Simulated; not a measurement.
Here is the system:

```
BeHfSi
1.0
    3.68765     0.00000     0.00000
   -1.84382     3.19360     0.00000
    0.00000     0.00000     7.03029
Hf Be Si
2 2 2
Direct
  0.00000   0.00000   0.00000
  0.00000   0.00000   0.50000
  0.33333   0.66667   0.25000
  0.66667   0.33333   0.75000
  0.33333   0.66667   0.75000
  0.66667   0.33333   0.25000
```

The numbers are results of PBEsol, DFPT electron-phonon coupling, linearised Boltzmann equation (plane waves, PAW, scalar-relativistic), not measurements. Cell: relaxed with this functional, without spin-orbit coupling.

Problem. Predict the intrinsic resistivity at 800 K.

Solution. 38 μΩ·cm.

A metal at this level (no band gap). Only scattering by harmonic phonons is included (no impurities, grain boundaries, electron-electron scattering or thermal expansion). Spin-orbit coupling is left out, which matters with elements this heavy. Halving the electron mesh (28x28x12) moves the resistivity by up to 8 % at 800 K. Smearing 0.20 eV; phonons on a 4x4x2 q mesh, which this run doesn't test.

Computed structure with no diffraction record at hand here (it may be known, metastable or hypothetical): BeHfSi (P6_3/mmc).
